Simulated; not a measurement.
# Energy of ZrO2 (space group No. 137) less that of ZrO2 (space group No. 14), by level of theory

No measured value is used here.

```json
[
 {"level (code)": "LDA", "value (meV/atom)": "17"},
 {"level (code)": "PBE", "value (meV/atom)": "37"},
 {"level (code)": "PBE-D3(BJ)", "value (meV/atom)": "26"},
 {"level (code)": "PBE-D4", "value (meV/atom)": "30"},
 {"level (code)": "r²SCAN", "value (meV/atom)": "27"},
 {"level (code)": "r²SCAN-D4", "value (meV/atom)": "24"},
 {"level (code)": "r²SCAN+rVV10", "value (meV/atom)": "20"},
 {"level (code)": "HSE06", "value (meV/atom)": "32"},
 {"level (code)": "PBE0", "value (meV/atom)": "32"}
]
```

Values are at the level's own equilibrium cell; PBE0 at the r²SCAN cell. For HSE06 only the No. 137 phase was relaxed at that level; the No. 14 phase is a single-point run at a fixed structure. The program's density-functional and Hartree–Fock values are scalar-relativistic unless marked +SOC, with PAW data made under PBE.

The program is a first-principles code.
